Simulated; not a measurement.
Input:

Host crystal: hexagonal WC, a metal or without a clear band gap (PBE).

End structure of Zr on the 1x1 (0001) surface of hexagonal WC (cut with top plane W), one in a 2x2 cell, started at the site 'bridge W-W (span 2.9 Å)':

```
CELL_PARAMETERS angstrom
      5.84411     0.00000     0.00000
     -2.92206     5.06115     0.00000
      0.00000     0.00000    28.00000
ATOMIC_POSITIONS crystal
  W  0.00000 0.00000 0.34912
  W  0.00000 0.50000 0.34912
  W  0.50000 0.00000 0.34912
  W  0.50000 0.50000 0.34912
  C  0.33333 0.16667 0.39763
  C  0.33333 0.66667 0.39763
  C  0.83333 0.16667 0.39763
  C  0.83333 0.66667 0.39763
  W  0.00000 0.00000 0.44911
  W  0.00000 0.50000 0.44911
  W  0.50000 0.00000 0.44911
  W  0.50000 0.50000 0.44911
  C  0.33330 0.16665 0.50010
  C  0.33374 0.66687 0.49983
  C  0.83313 0.16629 0.49983
  C  0.83313 0.66684 0.49983
  W  0.00005 0.00003 0.55087
  W  0.00001 0.50001 0.55089
  W  0.49994 0.00006 0.55086
  W  0.49994 0.49988 0.55086
  C  0.33329 0.16665 0.60279
  C  0.32737 0.66369 0.60184
  C  0.83645 0.17269 0.60184
  C  0.83645 0.66376 0.60184
  W  0.99570 0.99785 0.65152
  W  0.00025 0.50013 0.65136
  W  0.50230 0.99775 0.65151
  W  0.50230 0.50454 0.65151
  Zr 0.33415 0.16707 0.72808
```

Slab: 29 atoms, 8.4 Å thick at the start under the adsorbate (thin: gaps and levels are the slab's own); k 6x6x1, smearing 0.1 eV, dipole-corrected; 12 atoms held, the rest relaxed; start symmetry kept, larger cells not searched; spin-polarised, no spin-orbit, no U, no dispersion correction. At the end it is bonded to 3 W. In PBE this state lies 0.03 eV over the lowest of the starts that converged ('hollow W-W-W').

A negative adsorption energy means that the adsorbate is more stable on the surface than in its reference.

### Question
Give the change of the step from the bottom to the top vacuum level, against the clean slab at the level PBE.

### Answer
-2.37 eV

### Question
What is the computed work function of the top face (PBE)?

### Answer
2.54 eV

### Question
Estimate the change of the work function that PBE returns for this input.

### Answer
-2.36 eV

### Question
What is the computed adsorption energy against an atom of hcp Zr (PBE)?

### Answer
0.82 eV
